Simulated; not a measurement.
Response to strain in CsPbCl3

The parent structure is CsPbCl3 in the cubic perovskite structure (space group Pm-3m, No. 221).

```
CELL_PARAMETERS angstrom
      5.73561     0.00000     0.00000
      0.00000     5.73561     0.00000
      0.00000     0.00000     5.73561
ATOMIC_POSITIONS crystal
  Cs 0.00000 0.00000 0.00000
  Pb 0.50000 0.50000 0.50000
  Cl 0.50000 0.00000 0.50000
  Cl 0.00000 0.50000 0.50000
  Cl 0.50000 0.50000 0.00000
```

Cartesian axes are those of the cell as printed.

Strains are applied to the cell and any free atomic positions relax; under biaxial strain the out-of-plane vector relaxes too.

Calculations: PBE/PAW, no spin-orbit coupling.

Notes on the quantities. energy relative to the base: free energy F; in-plane stress: mean in-plane stress (compression positive).

| change | energy relative to the base | in-plane stress | shortest interatomic distance |
|---|---|---|---|
| base | 0 meV/atom | – | 2.868 Å |
| biaxial strain −3.00 %, plane normal [001], relaxed out of plane | +13 meV/atom | +2.0 GPa | 2.782 Å |
| biaxial strain −2.40 %, plane normal [001], relaxed out of plane | +8.1 meV/atom | +1.5 GPa | 2.799 Å |
| biaxial strain −1.80 %, plane normal [001], relaxed out of plane | +4.5 meV/atom | +1.1 GPa | 2.816 Å |
| biaxial strain −1.20 %, plane normal [001], relaxed out of plane | +1.9 meV/atom | +0.7 GPa | 2.833 Å |
| biaxial strain −0.60 %, plane normal [001], relaxed out of plane | [?] | [?] | [?] |

**Question.** Fill in the withheld entries from the trend.

**Answer.** 
- biaxial strain −0.60 %, plane normal [001], relaxed out of plane, energy relative to the base: +0.5 meV/atom
- biaxial strain −0.60 %, plane normal [001], relaxed out of plane, in-plane stress: +0.3 GPa
- biaxial strain −0.60 %, plane normal [001], relaxed out of plane, shortest interatomic distance: 2.851 Å

Stability against distortions was not tested. Many cubic perovskites are stable only at high temperature; tilts and polar distortions were not tested. This is not the structure that CsPbCl3 has at room temperature and ambient pressure.
